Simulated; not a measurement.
**Habitual settings against a tight run: Ba₂HfS₄ (I4/mmm, 7 atoms in the cell)**

Self-consistent single point.

```yaml
crystal:
  lattice:
    - [-2.48620, 2.48620, 7.96693]
    - [2.48620, -2.48620, 7.96693]
    - [2.48620, 2.48620, -7.96693]
  atoms:
    - { symbol: Ba, position: [0.35780, 0.35780, 0.00000] }
    - { symbol: Ba, position: [0.64220, 0.64220, 0.00000] }
    - { symbol: Hf, position: [0.00000, 0.00000, 0.00000] }
    - { symbol: S, position: [0.50000, 0.00000, 0.50000] }
    - { symbol: S, position: [0.00000, 0.50000, 0.50000] }
    - { symbol: S, position: [0.83864, 0.83864, 0.00000] }
    - { symbol: S, position: [0.16136, 0.16136, 0.00000] }
```

Computed with PBEsol, PAW files made with PBE (plane waves).

Base settings: basis.ecutwfc = 420 eV; kpoints.mp_grid.grid = 6 6 6; hamiltonian.xc = pbesol; hamiltonian.pseudopotentials = {kind: paw} (the program's default PAW files); scf.occupations.method = fixed.

Tight run (finer mesh or higher cutoff; not a proven limit): basis.ecutwfc: 420 eV → 590 eV; kpoints.mp_grid.grid: 6 6 6 → 9 9 9; scf.convergence.dr2_threshold: default (1e-07 eV) → 1e-09 eV. It gave top of the valence band (on the code's own zero) 6.96 eV; gap on the k-point mesh 0.83 eV; pressure -3.10 GPa; largest force (vector length) 0.076 eV/Å.

Quick runs, as changes from the base:
- A: the base itself
- B: basis.ecutwfc: 420 eV → 335 eV; kpoints.mp_grid.grid: 6 6 6 → 2 2 2; scf.occupations.method: fixed → methfessel_paxton; scf.occupations.width: default → 0.272 eV
- C: basis.ecutwfc: 420 eV → 250 eV; kpoints.mp_grid.grid: 6 6 6 → 1 1 1; hamiltonian.xc: pbesol → lda; scf.occupations.method: fixed → gaussian; scf.occupations.width: default → 0.136 eV; scf.convergence.dr2_threshold: default (1e-07 eV) → 0.0001 eV [LDA (PW92)]
- D: basis.ecutwfc: 420 eV → 335 eV; hamiltonian.xc: pbesol → lda; scf.occupations.method: fixed → fermi_dirac; kpoints.mp_grid.shift: default → 0.5 0.5 0.5; scf.occupations.width: default → 0.272 eV; scf.convergence.dr2_threshold: default (1e-07 eV) → 0.001 eV [LDA (PW92)]
- E: basis.ecutwfc: 420 eV → 250 eV; hamiltonian.xc: pbesol → lda; scf.occupations.method: fixed → gaussian; kpoints.mp_grid.shift: default → 0.5 0.5 0.5; scf.occupations.width: default → 0.272 eV [LDA (PW92)]
- F: basis.ecutwfc: 420 eV → 210 eV; kpoints.mp_grid.grid: 6 6 6 → 2 2 2
- G: kpoints.mp_grid.grid: 6 6 6 → 3 3 3; hamiltonian.xc: pbesol → b3lyp [B3LYP]
- H: kpoints.mp_grid.grid: 6 6 6 → 4 4 4; hamiltonian.xc: pbesol → hse06 [HSE06]

Energies are extrapolated to zero smearing width, which holds to low order in the width alone.

Dashes: gap of B, C, D, E, left out as unsure on this mesh or at this smearing; energy of C, D, E, G, H, another energy zero; count of G, H, another kind of functional, whose work the count does not hold.

Gaps are read on each run's own mesh, which may miss the band edges.

† marks runs with another functional, U, potentials or spin treatment: their distance from the tight run is not a convergence error alone.

The count of work is k-points × plane waves × bands × iterations; it is no time. 

Pressures in the table are the program's without its Pulay estimate, at a fixed set of plane waves; the tight run's value above holds the estimate.

The starting cell comes from a database of computed structures (which also holds hypothetical and non-ambient phases and stackings), without a prior relaxation at this level. Its lattice was rescaled by a random factor within 2.5 % of one. Spin-orbit coupling is off. In the base run, with a pressure of about -3 GPa the cell is away from its equilibrium volume at this level.

```
run  energy less tight (meV/atom)  pressure less tight (GPa)  largest miss in a force vector (eV/Å)  gap on the mesh less tight (eV)  count of work / tight
---  ----------------------------  -------------------------  -------------------------------------  -------------------------------  ---------------------
A                             1.0                      -0.01                                  0.001                           -0.022                   0.20
B                            81.1                       0.39                                  0.089                                –                  0.019
C†                              –                      -1.27                                  1.956                                –                 0.0024
D†                              –                      -2.12                                  0.078                                –                  0.087
E†                              –                     -10.08                                  0.080                                –                  0.077
F                           935.3                     -20.44                                  0.118                           -0.093                 0.0085
G†                              –                       4.35                                  0.191                            1.469                      –
H†                              –                       1.82                                  0.064                            0.864                      –
```

Among the runs at the tight run's level, the energy misses run from 1.0 to 935.3 meV/atom.

Keys are those of the program.
